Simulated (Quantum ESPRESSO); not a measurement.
**A self-consistent single point of LuAu₂ (I4/mmm, 3 atoms in the cell) with Quantum ESPRESSO**

Method of the run: LDA (PZ), PSlibrary PAW (LDA) pseudopotentials (plane waves; Quantum ESPRESSO 7.5).

The input file:

```fortran
&control
 calculation = 'scf'
 outdir = './work'
 pseudo_dir = './'
 tprnfor = .true.
 tstress = .true.
/
&system
 ibrav = 7
 celldm(1) = 6.9223767096
 celldm(3) = 2.441031305178
 nat = 3
 ntyp = 2
 ecutwfc = 50
 ecutrho = 450
 occupations = 'smearing'
 smearing = 'gaussian'
 degauss = 0.0073499
/
&electrons
 conv_thr = 1e-10
 mixing_beta = 0.5
/
ATOMIC_SPECIES
Lu   174.9668  Lu.pz-spdn-kjpaw_psl.1.0.0.UPF
Au   196.9666  Au.pz-n-kjpaw_psl.1.0.0.UPF
ATOMIC_POSITIONS angstrom
Lu    0.0000000000    0.0000000000    0.0000000000
Au    0.0000000000    0.0000000000    5.9368837581
Au    0.0000000000    0.0000000000    3.0050142419
K_POINTS automatic
6 6 6  0 0 0
```

The program printed (abridged):

```
     file Lu.pz-spdn-kjpaw_psl.1.0.0.UPF: wavefunction(s)  5S 5P 5D renormalized
     file Au.pz-n-kjpaw_psl.1.0.0.UPF: wavefunction(s)  5D renormalized
     G-vector sticks info
     --------------------
     sticks:   dense  smooth     PW     G-vecs:    dense   smooth      PW
     Sum        2259    1007    335                65205    19319    3751

     bravais-lattice index     =            7
     lattice parameter (alat)  =       6.9224  a.u.
     unit-cell volume          =     404.8639 (a.u.)^3
     number of atoms/cell      =            3
     number of atomic types    =            2
     number of electrons       =        33.00
     number of Kohn-Sham states=           21
     kinetic-energy cutoff     =      50.0000  Ry
     charge density cutoff     =     450.0000  Ry
     scf convergence threshold =      1.0E-10
     mixing beta               =       0.5000
     number of iterations used =            8  plain     mixing
     Exchange-correlation= SLA  PZ   NOGX NOGC
                           (   1   1   0   0   0   0   0)

     crystal axes: (cart. coord. in units of alat)
               a(1) = (   0.500000  -0.500000   1.220516 )
               a(2) = (   0.500000   0.500000   1.220516 )
               a(3) = (  -0.500000  -0.500000   1.220516 )

     reciprocal axes: (cart. coord. in units 2 pi/alat)
               b(1) = (  1.000000 -1.000000  0.000000 )
               b(2) = (  0.000000  1.000000  0.409663 )
               b(3) = ( -1.000000  0.000000  0.409663 )

     ./Lu.pz-spdn-kjpaw_psl.1.0.0.UPF
     Pseudo is Projector augmented-wave + core cor, Zval = 11.0
     Shape of augmentation charge: PSQ
     Using radial grid of 1271 points,  6 beta functions with:
     Q(r) pseudized with 0 coefficients

     ./Au.pz-n-kjpaw_psl.1.0.0.UPF
     Pseudo is Projector augmented-wave + core cor, Zval = 11.0
     Shape of augmentation charge: PSQ
     Using radial grid of 1279 points,  6 beta functions with:
     Q(r) pseudized with 0 coefficients

     atomic species   valence    mass     pseudopotential
     Lu               11.00   174.96680     Lu( 1.00)
     Au               11.00   196.96660     Au( 1.00)

     16 Sym. Ops., with inversion, found

   Cartesian axes

     site n.     atom                  positions (alat units)
         1        Lu     tau(   1) = (   0.0000000   0.0000000   0.0000000  )
         2        Au     tau(   2) = (   0.0000000   0.0000000   1.6206983  )
         3        Au     tau(   3) = (   0.0000000   0.0000000   0.8203330  )

     number of k points=    30  Gaussian smearing, width (Ry)=  0.0073
                       cart. coord. in units 2pi/alat
        k(    1) = (   0.0000000   0.0000000   0.0000000), wk =   0.0092593
        k(    2) = (  -0.1666667   0.0000000   0.0682772), wk =   0.0740741
        k(    3) = (  -0.3333333   0.0000000   0.1365543), wk =   0.0740741
   [... 27 lines left out ...]

     Dense  grid:    65205 G-vectors     FFT dimensions: (  72,  72,  72)

     Smooth grid:    19319 G-vectors     FFT dimensions: (  45,  45,  45)

     Initial potential from superposition of free atoms

     starting charge      32.9858, renormalised to      33.0000

     Self-consistent Calculation

     iteration #  1     ecut=    50.00 Ry     beta= 0.50
     Davidson diagonalization with overlap
     ethr =  1.00E-02,  avg # of iterations =  2.0

     total energy              =   -2158.39703440 Ry
     estimated scf accuracy    <       0.39142972 Ry

     iteration #  2     ecut=    50.00 Ry     beta= 0.50
     Davidson diagonalization with overlap
     ethr =  1.19E-03,  avg # of iterations =  3.3

     total energy              =   -2158.53680436 Ry
     estimated scf accuracy    <       0.13598347 Ry

     iteration #  3     ecut=    50.00 Ry     beta= 0.50
     Davidson diagonalization with overlap
     ethr =  4.12E-04,  avg # of iterations =  1.9

     total energy              =   -2158.55702699 Ry
     estimated scf accuracy    <       0.00544089 Ry

   [... 7 blocks of this kind left out ...]

     iteration # 11     ecut=    50.00 Ry     beta= 0.50
     Davidson diagonalization with overlap
     ethr =  2.74E-11,  avg # of iterations =  2.6

     total energy              =   -2158.56105740 Ry
     estimated scf accuracy    <          1.3E-09 Ry

     iteration # 12     ecut=    50.00 Ry     beta= 0.50
     Davidson diagonalization with overlap
     ethr =  4.00E-12,  avg # of iterations =  4.4

     End of self-consistent calculation

          k = 0.0000 0.0000 0.0000 (  2379 PWs)   bands (ev):

   -42.2209 -12.9361 -12.8766 -12.8766   5.0995   8.2350   8.7384   8.8017
     8.8677   9.2053   9.4020   9.4020   9.4788   9.4788  10.4389  12.8330
    15.5061  15.6069  15.8657  15.8657  18.8046

          k =-0.1667 0.0000 0.0683 (  2409 PWs)   bands (ev):

   -42.2198 -12.9322 -12.9185 -12.8735   5.5860   8.2350   8.5768   8.7052
     8.7234   9.1002   9.2801   9.4923   9.5881   9.7230  10.3996  12.8557
    14.5331  15.5647  16.4840  17.2485  18.4200

   [... 28 blocks of this kind left out ...]

     the Fermi energy is    13.8643 ev

!    total energy              =   -2158.56105740 Ry
     estimated scf accuracy    <          8.3E-11 Ry
     smearing contrib. (-TS)   =      -0.00042771 Ry
     internal energy E=F+TS    =   -2158.56062969 Ry

     The total energy is F=E-TS. E is the sum of the following terms:
     one-electron contribution =       7.02592926 Ry
     hartree contribution      =      28.82507286 Ry
     xc contribution           =    -119.10930233 Ry
     ewald contribution        =    -204.02097768 Ry
     one-center paw contrib.   =   -1871.28135181 Ry

     convergence has been achieved in  12 iterations

     Forces acting on atoms (cartesian axes, Ry/au):

     atom    1 type  1   force =    -0.00000000    0.00000000    0.00000000
     atom    2 type  2   force =     0.00000000    0.00000000   -0.00151082
     atom    3 type  2   force =    -0.00000000    0.00000000    0.00151082

     Total force =     0.002137     Total SCF correction =     0.000006

          total   stress  (Ry/bohr**3)                   (kbar)     P=      -94.54
  -0.00060291  -0.00000000   0.00000000          -88.69       -0.00        0.00
   0.00000000  -0.00060291  -0.00000000            0.00      -88.69       -0.00
   0.00000000  -0.00000000  -0.00072219            0.00       -0.00     -106.24

   JOB DONE.
```

The run converged in 12 iterations.

The starting cell comes from a database of computed structures (which also holds hypothetical and non-ambient phases and stackings), without a prior relaxation at this level. Its lattice was rescaled by up to half a per cent. With a pressure of about -9 GPa the cell is away from its equilibrium volume at this level.

Cost on one core of a shared machine: roughly 2 min.
